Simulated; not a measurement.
Take VBiO4 (space group I4_1/a, No. 88; a = 5.1663 Å, c = 11.7794 Å) as the base.

(Cell as relaxed with PBE.)

Levels (PAW): PBE (420 eV, scalar-relativistic without spin-orbit coupling); r2SCAN (500 eV, no spin-orbit coupling).

Each level relaxes its own structure.

```tsv
quantity	PBE	r2SCAN
volume per atom	13.10 Å³	…
lattice parameter a	5.166 Å	…
lattice parameter c	11.779 Å	…
band gap	2.25 eV	…
gap character	indirect, Γ–X (71 % along) → N	…
```

Q: Given the PBE results, estimate those of r2SCAN.

A: 
- volume per atom, r2SCAN: 12.70 Å³
- lattice parameter a, r2SCAN: 5.121 Å
- lattice parameter c, r2SCAN: 11.621 Å
- band gap, r2SCAN: 2.46 eV
- gap character, r2SCAN: indirect, Γ–X (71 % along) → N

PBE's volume per atom lies 0.40 Å³ above r2SCAN's (3.1 %); PBE's lattice parameter a lies 0.045 Å above r2SCAN's (0.9 %); PBE's lattice parameter c lies 0.158 Å above r2SCAN's (1.4 %); PBE's band gap lies 0.21 eV below r2SCAN's; the two agree on the gap character. Neither level is exact; r2SCAN is the comparison here, not a measurement.

With Bi present, leaving out spin-orbit coupling can change the band edges. Whether these cells are dynamically stable was not tested. Seeded moments were not kept for the base. The final runs are not spin-polarised.
